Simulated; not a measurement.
**MoS$_{2}$ under load (space group R3m): band-edge transport data**

Data:

```yaml
crystal:
  lattice:
    - [1.56550, 0.90384, 5.94230]
    - [-1.56550, 0.90384, 5.94230]
    - [0.00000, -1.80768, 5.94230]
  atoms:
    - { symbol: Mo, position: [0.99975, 0.99975, 0.99975] }
    - { symbol: S, position: [0.42057, 0.42057, 0.42057] }
    - { symbol: S, position: [0.24570, 0.24570, 0.24570] }
```

These are PBEsol+D3BJ with spin-orbit coupling, rigid bands (plane waves, PAW) values and carry that method's errors. Condition of this run: hydrostatic pressure -2 GPa with spin-orbit coupling (the target of the relaxation). Geometry: cell and atoms relaxed with PBEsol+d3bj, then loaded as said.

- band gap = 0.64 eV
- electron conductivity mass (300 K, dilute) = 0.67 (x), 0.67 (y), 0.48 (z) mₑ
- hole conductivity mass (300 K, dilute) = 0.58 (x), 0.58 (y), 1.01 (z) mₑ
- effective density of states N_c (300 K) = 3.8e19 cm⁻³
- effective density of states N_v (300 K) = 1.5e19 cm⁻³
- density-of-states mass, electrons = 1.31 mₑ
- density-of-states mass, holes = 0.70 mₑ
- Seebeck coefficient, n-type 1e19 cm⁻³, 300 K = -358 μV/K
- best n-type power factor at 300 K for τ = 10 fs (best axis; densities from 1e16 to 1e21 cm⁻³ tried, whether or not they can be reached) = 22 μW/(cm·K²) at 3e20 cm⁻³
- Seebeck coefficient, p-type 1e19 cm⁻³, 300 K = 252 μV/K
- best p-type power factor at 300 K for τ = 10 fs (best axis; densities from 1e16 to 1e21 cm⁻³ tried, whether or not they can be reached) = 4.0 μW/(cm·K²) at 3e19 cm⁻³

Rigid bands; masses and Seebeck coefficients take one relaxation time τ for all states and one kind of carrier; polarons and phonon drag are left out. Geometry: cell and atoms relaxed with PBEsol+D3(BJ).

MoS2 under load (space group R3m) is not the form stable at room temperature and pressure; it is a metastable, high-pressure, high- or low-temperature or hypothetical form. PBEsol with a dispersion correction tends to overbind, so the cell can be several per cent short, in bad cases over ten, which usually narrows a gap: MoS2 under load (space group R3m).
